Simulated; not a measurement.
# MgO, thickness series

The reference is MgO in the rock salt structure (space group Fm-3m, No. 225; a = 4.2537 Å). Axes: x, y, z lie along the cube axes.

Free-standing slabs (2 atom(s) a layer) normal to the z axis with 15 Å of vacuum; in-plane cell held at bulk.

Levels (PAW): PBE (420 eV, spin-orbit coupling left out); PBEsol (420 eV, no SOC).

The base cell above is that of PBE; each level relaxes its own structures.

```json
[
 {"case": "1 layer", "band gap, PBE": "2.53 eV", "band gap, PBEsol": "2.66 eV"},
 {"case": "2 layers", "band gap, PBE": "3.30 eV", "band gap, PBEsol": "3.42 eV"},
 {"case": "3 layers", "band gap, PBE": "3.43 eV", "band gap, PBEsol": "[?]"},
 {"case": "4 layers", "band gap, PBE": "3.52 eV", "band gap, PBEsol": "3.64 eV"},
 {"case": "5 layers", "band gap, PBE": "3.57 eV", "band gap, PBEsol": "3.69 eV"},
 {"case": "6 layers", "band gap, PBE": "3.61 eV", "band gap, PBEsol": "[?]"},
 {"case": "7 layers", "band gap, PBE": "3.63 eV", "band gap, PBEsol": "[?]"}
]
```

Problem. Complete the table.

Solution. 
- 3 layers, band gap, PBEsol: 3.54 eV
- 6 layers, band gap, PBEsol: 3.72 eV
- 7 layers, band gap, PBEsol: 3.74 eV

PBE lies below PBEsol in every row, by 0.11 eV to 0.13 eV. They put the cases in the same order.

Stability against distortions was not tested.
